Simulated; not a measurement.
Base system: Li in the bcc (W type) structure (space group Im-3m, No. 229; a = 3.4343 Å).

Levels (PAW): PBEsol (420 eV, no spin-orbit coupling); r2SCAN (500 eV, without spin-orbit coupling).

The geometry is relaxed with PBEsol.

```
Quantity           Value
---------------  -------
PBEsol pressure  0.0 GPa
```

Problem. Predict the pressure from r2SCAN.

Solution. The pressure goes from zero to 0.5 GPa.

Single points use the geometry relaxed with PBEsol. Their cutoffs differ, which shifts pressures a little. Stability against distortions was not tested.
